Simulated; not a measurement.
## SiGe (model structure, started from the beta GaS type, P6₃/mmc, No. 194, 8 atoms in the cell): properties by level of theory

```
level (code)         lattice constant a (Å)  lattice parameter c (Å)  enthalpy of formation (eV/atom)
-------------------  ----------------------  -----------------------  -------------------------------
PBE                          3.929                   12.996                            0.356
PBEsol                       3.868                   12.847                            0.331
PBE-D3(BJ)                   3.866                   12.913                            0.351
```

The program's density-functional and Hartree–Fock values are scalar-relativistic unless marked +SOC, with PAW data made under PBE.

Static lattice: no zero-point or thermal effects.

A model structure was made by putting elements into a prototype or built by hand; it is no filed structure, need not be a known phase, and can be a saddle point held by its symmetry.

The program is a first-principles code.
